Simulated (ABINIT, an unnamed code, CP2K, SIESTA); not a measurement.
One structure in several programs: TePb (P1, 2 atoms in the cell)

Self-consistent single point, at a second geometry (atoms moved at random). First geometry:

```yaml
crystal:
  lattice:
    - [0.00000, 3.33206, 3.33206]
    - [3.33206, 0.00000, 3.33206]
    - [3.33206, 3.33206, 0.00000]
  atoms:
    - { symbol: Te, position: [0.00000, 0.00000, 0.00000] }
    - { symbol: Pb, position: [0.50000, 0.50000, 0.50000] }
```

Second geometry:
```yaml
crystal:
  lattice:
    - [0.00000, 3.33206, 3.33206]
    - [3.33206, 0.00000, 3.33206]
    - [3.33206, 3.33206, 0.00000]
  atoms:
    - { symbol: Te, position: [0.00247, 0.00138, 0.99587] }
    - { symbol: Pb, position: [0.49753, 0.49862, 0.50413] }
```

Shared settings, as the unnamed code writes them: kpoints.mp_grid.grid = 9 9 9; scf.occupations.method = fixed. Potentials and cutoffs stand in the table.

```tsv
code	model	ΔF from the first geometry (meV/atom)	pressure (GPa)	largest force (eV/Å)	gap on the mesh (eV)	cutoff
unnamed code	PBE, PAW files	-0.1	-1.51	0.007	1.047	default
ABINIT	PBE, PAW (JTH v2.0 PBE PAW)	-0.1	-1.72	0.008	1.034	20 Ha
SIESTA	GGA PBE, numerical atomic orbitals DZP, PseudoDojo PBE standard norm-conserving potentials (rewritten from UPF to PSML)	0.1	-0.96	0.012	1.122	grid 400 Ry
CP2K	PBE, GPW, DZVP-MOLOPT-PBE-GTH basis, GTH-PBE potentials (POTENTIAL_UZH)	-0.1	-1.33	0.011	0.876	grid 400 Ry
```

Gaps are read on the mesh.

On the unnamed code's run: spin-orbit coupling is off.

The spread over the programs that give each value: ΔF from the first geometry within 0.2 meV/atom; pressure within 0.76 GPa; largest force within 0.005 eV/Å; gap on the mesh within 0.246 eV.

SIESTA and CP2K use small atom-centred bases, whose incompleteness enters pressures, forces and empty levels differently from a plane-wave cutoff. The unnamed code's pressure is given at a fixed set of plane waves, as the other plane-wave codes print theirs. In the gap, CP2K (by 0.165) lies more than 0.12 eV from the median of the plane-wave programs.

The starting cell comes from a database of computed structures (which also holds hypothetical and non-ambient phases and stackings), without a prior relaxation at this level. Its lattice was rescaled by a random factor within 2.5 % of one. For this run, on top of that: atoms moved at random.

Keys are those of the unnamed code.
